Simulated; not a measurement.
```xyz
24
Lattice="4.2692 0.0000 0.0000 0.0000 4.2692 0.0000 0.0000 0.0000 35.9244" Properties=species:S:1:pos:R:3 pbc="T T T"
Ca     0.0000     0.0000     0.0244
Se     2.1346     2.1346    -0.0218
Ca     2.1346     2.1346     2.9432
Se     0.0000     0.0000     2.9582
Ca     0.0000     0.0000     5.9205
Se     2.1346     2.1346     5.9141
Ca     2.1346     2.1346     8.8776
Se     0.0000     0.0000     8.8839
Ca     0.0000     0.0000    11.8549
Se     2.1346     2.1346    11.8399
Ca     2.1346     2.1346    14.7737
Se     0.0000     0.0000    14.8198
Na     0.0000     0.0000    17.7698
Br     2.1346     2.1346    17.8337
Na     2.1346     2.1346    20.8494
Br     0.0000     0.0000    20.8282
Na     0.0000     0.0000    23.8476
Br     2.1346     2.1346    23.8556
Na     2.1346     2.1346    26.8749
Br     0.0000     0.0000    26.8669
Na     0.0000     0.0000    29.8731
Br     2.1346     2.1346    29.8942
Na     2.1346     2.1346    32.9526
Br     0.0000     0.0000    32.8887
```

Level of theory: PBE (plane waves to 420 eV, PAW). Scalar-relativistic, without spin–orbit coupling; PBE gaps are too small against experiment. Its k-point mesh 6×6×1, Fermi–Dirac width 0.01 eV.

### Question
This cell holds two materials in layers. Name them, and give its gap and band alignment.

### Answer
A (001) superlattice of 6 layers of CaSe and 6 of NaBr (both in the rock salt type), in-plane lattice that of NaBr; the cell holds Ca6Se6Na6Br6. Offsets are the edge of NaBr less that of CaSe.
| Quantity | Result |
|---|---|
| strain of bulk CaSe held on this lattice, in plane and along the normal | +1.35 %, then -0.46 % |
| PBE gap of the superlattice over the mesh and listed points off it | 2.24 eV |
| valence offset, NaBr less CaSe (PBE) | -1.91 eV |
| conduction offset, NaBr less CaSe (PBE) | +0.03 eV |
